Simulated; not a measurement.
The structure below was relaxed with PBEsol/PAW, no spin-orbit coupling.

Space group R-3c, hexagonal axes (No. 167); a = b = 6.086 Å, c = 25.245 Å, α = β = 90.00°, γ = 120.00°

```tsv
atom	site	symmetry	x	y	z
Al	12c	3.	0.0000	0.0000	0.1346
Cl	18e	.2	0.3467	0.3467	0.2500
```

Problem. Write out a cell with all atoms.

Solution. 
```
Al2Cl3
1.0
    6.08619     0.00000     0.00000
   -3.04310     5.27080     0.00000
    0.00000     0.00000    25.24526
Al Cl
12 18
Direct
  0.66667   0.33333   0.19877
  0.33333   0.66667   0.30123
  0.66667   0.33333   0.46790
  0.00000   0.00000   0.36544
  0.33333   0.66667   0.53210
  0.00000   0.00000   0.63456
  0.33333   0.66667   0.80123
  0.66667   0.33333   0.69877
  0.00000   0.00000   0.86544
  0.66667   0.33333   0.96790
  0.00000   0.00000   0.13456
  0.33333   0.66667   0.03210
  0.68006   0.66667   0.41667
  0.33333   0.01340   0.41667
  0.98660   0.31994   0.41667
  0.65327   0.00000   0.25000
  0.00000   0.65327   0.25000
  0.34673   0.34673   0.25000
  0.34673   0.00000   0.75000
  0.00000   0.34673   0.75000
  0.65327   0.65327   0.75000
  0.31994   0.33333   0.58333
  0.66667   0.98660   0.58333
  0.01340   0.68006   0.58333
  0.01340   0.33333   0.08333
  0.66667   0.68006   0.08333
  0.31994   0.98660   0.08333
  0.98660   0.66667   0.91667
  0.33333   0.31994   0.91667
  0.68006   0.01340   0.91667
```
This is the conventional cell.

No symmetry-breaking start was tried, so stability is untested. The final runs are not spin-polarised. The cell is Al2O3, after this change: O → Cl; the result is a hypothetical phase, not in the database extracts checked. Al2Cl3 changed shape or symmetry markedly on relaxing and may have left the parent's structure type.
